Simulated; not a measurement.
A periodic model of molten Al$_{28}$O$_{43}$Mg: The frame is taken from the liquid, at a set temperature of 3000 K (mean kinetic temperature of the stretch 2823 K), run with the CHGNet potential and a short-range wall. O atoms were pushed apart under 1.9 Å during the dynamics, to hinder bonds among them. The volume is set by the preparation, not predicted. It is a model cell: composition and starting density were chosen by hand, and all elements were melted together. The stretch lasted under a few ps.

```xyz
72
Lattice="9.2315 0.0000 0.0000 0.0000 9.2315 0.0000 0.0000 0.0000 9.2315" Properties=species:S:1:pos:R:3 pbc="T T T"
Al     8.9748     4.3573     8.9238
Al     7.6704     8.1764     7.9011
Al     4.8715     8.4261     3.4326
Al     5.1340     8.3216     0.2021
Al     6.1762     5.7485     7.3751
Al     1.3813     8.0482     3.7172
Al     0.5994     4.6639     2.2380
Al     2.2327     2.3315     3.6623
Al     7.5830     2.9547     4.5160
Al     6.5461     6.0857     4.1063
Al     2.0985     1.5135     6.3987
Al     7.7475     2.3707     7.0570
Al     1.6317     2.8122     8.9442
Al     1.3070     4.3592     5.5461
Al     3.0123     0.5144     0.8829
Al     6.7952     3.6236     1.4160
Al     4.8748     5.9034     1.1343
Al     1.1015     7.0618     6.5829
Al     5.4136     1.1628     5.5814
Al     3.1815     6.1471     3.8352
Al     7.8923     7.4396     1.6384
Al     3.2646     4.5891     7.4622
Al     9.0083     1.1143     2.7329
Al     4.8322     1.8974     7.9945
Al     4.3677     3.7780     5.0235
Al     7.8936     7.9153     4.8764
Al     3.7146     3.5792     1.3784
Al     0.5076     9.0684     8.5970
O      3.7986     3.1352     6.9201
O      4.3154     9.1627     6.5541
O      3.9720     7.5877     0.8576
O      8.8098     6.8913     7.7464
O      1.8528     6.6726     2.5513
O      0.5634     2.9720     7.6460
O      6.0003     2.1705     6.7434
O      4.5133     2.2772     4.2797
O      8.4228     0.4581     7.6521
O      7.7312     1.2661     4.9727
O      7.9082     6.8715     3.5182
O      2.2936     2.7727     5.2663
O      3.1143     4.7962     4.9641
O      3.0372     1.7752     8.3289
O      4.7457     6.9599     4.1134
O      1.6880     8.9638     7.2689
O      6.1820     8.8130     4.9790
O      1.1382     3.9548     3.6512
O      1.8478     5.5139     6.7723
O      6.1182     8.3294     1.9381
O      6.3013     7.2279     8.4251
O      1.3301     0.8177     0.5841
O      4.7954     0.7053     0.1226
O      8.8123     3.4303     5.7359
O      7.4440     4.5987     7.9217
O      1.2339     1.0533     4.1589
O      2.4679     7.6900     5.1575
O      7.8460     3.0216     0.3670
O      6.8495     6.5103     5.8026
O      4.4726     5.8355     7.2101
O      3.1293     2.0557     1.9986
O      8.8621     5.6806     1.0757
O      0.9581     3.4142     1.0472
O      8.6916     8.5306     0.5010
O      3.3662     8.9727     2.8551
O      5.1852     2.7884     0.6975
O      6.5678     5.4611     1.4720
O      6.1556     4.3872     4.6782
O      6.8285     2.7883     2.8025
O      2.7212     4.6431     9.0748
O      9.0776     8.6220     2.9773
O      0.2630     7.6908     5.2080
O      4.0413     4.8528     2.6436
Mg     3.8811     7.0385     6.0965
```

Computed with PBE, scalar-relativistic without spin-orbit coupling (plane waves to 420 eV, PAW). Sampling: the zone centre alone; Fermi-Dirac width 0.1 eV; no spin polarisation.

Problem. What static pressure (without the ions' kinetic part) does the frame have on this sampling and cutoff?

Solution. 7.39 GPa

Problem. Give the DFT forces beside those of the CHGNet potential, and the mean absolute difference of the components.

Solution. 
```tsv
atom	Fx	Fy	Fz	Fx CHGNet	Fy CHGNet	Fz CHGNet
Al1	-3.92	0.59	0.46	-3.47	0.62	0.46
Al2	0.25	-1.80	1.18	-0.16	-1.93	0.87
Al3	2.63	4.54	-2.27	2.25	4.50	-2.35
Al4	8.08	2.49	-1.88	7.99	2.81	-2.10
Al5	4.37	0.03	-1.32	4.20	0.21	-0.98
Al6	0.64	1.47	0.04	0.59	1.63	-0.10
Al7	0.43	3.74	-2.42	0.27	3.26	-2.57
Al8	2.09	-0.84	-3.31	1.97	-0.73	-3.61
Al9	-1.65	1.03	-2.07	-1.83	0.86	-2.50
Al10	-3.43	-3.29	1.46	-3.28	-3.34	1.13
Al11	0.89	-3.49	2.83	1.09	-3.13	2.83
Al12	3.73	0.38	0.86	3.55	0.14	0.72
Al13	4.33	-4.40	-0.59	3.85	-3.77	-0.25
Al14	-1.51	-3.66	-2.04	-1.06	-2.98	-1.91
Al15	2.12	1.27	2.23	2.20	1.03	2.09
Al16	-3.99	1.57	-1.84	-3.56	0.93	-1.26
Al17	-1.13	1.22	2.02	-0.85	0.90	1.53
Al18	-1.62	4.03	0.70	-1.38	3.52	0.68
Al19	-1.72	-4.97	-4.57	-1.84	-4.62	-4.58
Al20	-1.72	0.34	-3.58	-1.63	0.34	-3.25
Al21	0.62	-0.38	1.93	0.67	-0.15	1.38
Al22	0.00	2.77	0.89	-0.31	2.62	0.92
Al23	0.49	-1.05	1.35	0.48	-0.97	1.27
Al24	-3.34	0.26	3.27	-2.48	-0.11	3.38
Al25	4.29	-2.44	0.80	4.06	-2.51	0.35
Al26	-2.79	2.85	0.58	-2.42	2.68	0.77
Al27	0.77	-0.96	-0.40	0.87	-1.17	-0.52
Al28	3.38	1.33	-0.44	3.75	1.70	-0.41
O29	3.54	0.98	-2.41	2.88	0.52	-2.31
O30	0.57	2.81	-0.11	0.69	2.71	-0.03
O31	-5.58	-7.09	1.81	-5.72	-7.22	1.88
O32	3.18	0.61	-1.69	3.18	0.65	-1.88
O33	0.11	-1.64	2.96	0.19	-2.08	2.79
O34	0.10	0.45	0.87	0.15	0.30	0.00
O35	3.22	1.63	2.85	2.96	1.80	2.73
O36	0.73	-2.79	1.02	0.47	-2.56	1.40
O37	-2.89	3.46	-2.41	-2.67	3.71	-2.24
O38	0.07	1.57	0.06	-0.36	1.31	0.35
O39	-1.46	-2.82	-2.95	-1.31	-2.04	-2.82
O40	-1.26	0.60	3.82	-0.88	0.81	4.08
O41	-1.47	4.80	-0.47	-1.70	4.76	-0.17
O42	-3.29	-0.49	1.14	-3.16	0.16	0.43
O43	0.74	-5.16	1.06	0.63	-5.37	1.37
O44	-0.59	-0.35	-0.25	-0.73	-0.25	-0.41
O45	-0.45	-0.03	-2.19	-0.32	0.10	-2.20
O46	-0.43	-0.08	0.59	-0.16	0.05	0.76
O47	-1.12	-0.56	0.76	-0.78	-0.66	0.58
O48	0.88	-1.30	-0.40	0.88	-1.32	-0.15
O49	-1.49	1.77	1.12	-1.74	1.72	1.17
O50	-0.63	0.58	0.50	-0.60	0.68	0.50
O51	-0.01	-1.15	-0.65	-0.23	-1.39	-0.98
O52	-1.21	1.46	-1.81	-1.24	0.88	-1.12
O53	-1.21	-0.08	-1.56	-1.21	-0.69	-1.11
O54	-1.79	-1.70	-1.82	-1.64	-1.99	-1.33
O55	0.70	-2.64	-1.50	0.35	-2.86	-1.52
O56	3.53	-2.01	-2.95	3.68	-1.28	-3.25
O57	0.42	1.15	1.13	0.33	1.18	0.97
O58	0.76	-2.45	1.99	0.59	-2.57	1.83
O59	-1.97	1.63	0.92	-2.17	1.56	0.94
O60	1.32	-0.88	0.64	1.46	-0.71	0.89
O61	-1.63	2.35	3.14	-1.58	2.49	2.69
O62	-4.36	-2.59	1.50	-4.40	-2.95	1.79
O63	-1.35	0.29	-0.75	-1.18	0.41	-0.39
O64	0.15	4.41	-1.13	-0.04	4.51	-1.33
O65	-2.56	0.32	0.40	-2.52	0.49	0.67
O66	-0.55	-0.37	0.39	-0.42	-0.32	0.45
O67	3.40	-1.87	4.73	3.26	-1.43	4.46
O68	1.12	-1.92	2.41	0.92	-2.02	2.21
O69	-0.92	1.58	-1.85	-0.91	1.03	-1.32
O70	0.05	-0.50	0.75	0.45	-0.31	0.98
O71	-0.07	0.69	-2.87	0.18	1.04	-2.40
Mg72	1.40	4.70	-0.67	0.90	4.81	-0.91
```
(forces in eV/Å)
Mean absolute difference 0.233 eV/Å against an r.m.s. DFT component of 2.25 eV/Å.
